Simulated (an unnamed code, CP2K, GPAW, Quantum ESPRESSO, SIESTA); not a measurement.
Code comparison for SrGe2Rh2 (I4/mmm, 5 atoms in the cell)

Self-consistent single point, at a second geometry (lattice scaled by 0.98). First geometry:

```yaml
crystal:
  lattice:
    - [-2.09918, 2.09918, 5.42021]
    - [2.09918, -2.09918, 5.42021]
    - [2.09918, 2.09918, -5.42021]
  atoms:
    - { symbol: Sr, position: [0.00000, 0.00000, 0.00000] }
    - { symbol: Ge, position: [0.63367, 0.63367, 0.00000] }
    - { symbol: Ge, position: [0.36633, 0.36633, 0.00000] }
    - { symbol: Rh, position: [0.25000, 0.75000, 0.50000] }
    - { symbol: Rh, position: [0.75000, 0.25000, 0.50000] }
```

Shared settings, as the unnamed code writes them: kpoints.mp_grid.grid = 7 7 7; scf.occupations.method = gaussian; scf.occupations.width = 0.05 eV. Potentials and cutoffs stand in the table.

```json
[
 {"code": "unnamed code", "model": "PBEsol, PAW files made with PBE", "ΔF from the first geometry (meV/atom)": "9.9", "pressure (GPa)": "5.62", "largest force (eV/Å)": "0.754", "cutoff": "default"},
 {"code": "Quantum ESPRESSO", "model": "PBEsol, GBRV 1.5 ultrasoft (PBESOL) pseudopotentials", "ΔF from the first geometry (meV/atom)": "9.8", "pressure (GPa)": "5.62", "largest force (eV/Å)": "0.756", "cutoff": "50 Ry"},
 {"code": "SIESTA", "model": "GGA PBEsol, numerical atomic orbitals DZP, PseudoDojo PBEsol standard norm-conserving potentials (rewritten from UPF to PSML)", "ΔF from the first geometry (meV/atom)": "56.0", "pressure (GPa)": "12.96", "largest force (eV/Å)": "0.957", "cutoff": "grid 350 Ry"},
 {"code": "GPAW", "model": "PBEsol, GPAW PAW datasets PBEsol (made by gpaw-setup)", "ΔF from the first geometry (meV/atom)": "15.3", "pressure (GPa)": "6.44", "largest force (eV/Å)": "0.789", "cutoff": "550 eV"},
 {"code": "CP2K", "model": "PBEsol, GPW, DZVP-MOLOPT-SR-GTH basis, GTH-PBE potentials (GTH_POTENTIALS)", "ΔF from the first geometry (meV/atom)": "34.6", "pressure (GPa)": "9.43", "largest force (eV/Å)": "0.994", "cutoff": "grid 500 Ry"}
]
```

On the unnamed code's run: spin polarisation is off.

The spread over the programs that give each value: ΔF from the first geometry within 46.2 meV/atom; pressure within 7.34 GPa; largest force within 0.240 eV/Å.

SIESTA and CP2K use small atom-centred bases, whose incompleteness enters pressures, forces and empty levels differently from a plane-wave cutoff. The unnamed code's pressure is given at a fixed set of plane waves, as the other plane-wave codes print theirs; with its correction for the finite basis it is 5.68 GPa. In the pressure, SIESTA (by 7.35) and CP2K (by 3.82) lie more than 1 GPa from the median of the plane-wave programs. In the force vectors, SIESTA (by 0.200) and CP2K (by 0.237) lie more than 0.08 eV/Å from the median of the plane-wave programs.

The starting cell comes from a database of computed structures (which also holds hypothetical and non-ambient phases and stackings), without a prior relaxation at this level. For this run, on top of that: lattice scaled by 0.98.

Left out of this page: Elk (stopped by limits of time or memory); FLEUR (not drawn, or without a comparable value).

Keys are those of the unnamed code.
